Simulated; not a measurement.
Band offsets of MgSe less AlAs at a (10-10) junction, both in the wurtzite type (AlAs and MgSe held in this type, which need not be the stable form) on the lattice of MgSe, plain interfaces, from a 4/4 superlattice relaxed at PBE. Every level ran on that geometry; hybrids on coarser meshes.

Levels used, each named beside its values: PBE (plane waves to 420 eV, PAW); HSE06 (plane waves to 420 eV, PAW). Geometries and values that name no level are of the first. Scalar-relativistic, without spin–orbit coupling; PBE gaps are too small against experiment. Its k-point mesh 6×4×1, Fermi–Dirac width 0.01 eV. HSE06 ran on meshes of its own (5×3×3, 4×3×1); its edges and gaps are taken over the mesh and over extra points off it, mostly where PBE has its edges.

| level | valence offset (eV) | conduction offset (eV) | alignment |
|---|---|---|---|
| PBE | -1.50 | – | – |
| HSE06 edges, PBE line-up | (withheld) | (withheld) | – |
| HSE06 | (withheld) | (withheld) | – |

Task: Some entries are withheld; supply them.

Result: 
- HSE06 edges, PBE line-up, valence offset (eV): -1.74
- HSE06 edges, PBE line-up, conduction offset (eV): +0.02
- HSE06, valence offset (eV): -1.75
- HSE06, conduction offset (eV): +0.01

Against the last row, PBE's valence offset differs by +0.25 eV (PBE less that row).
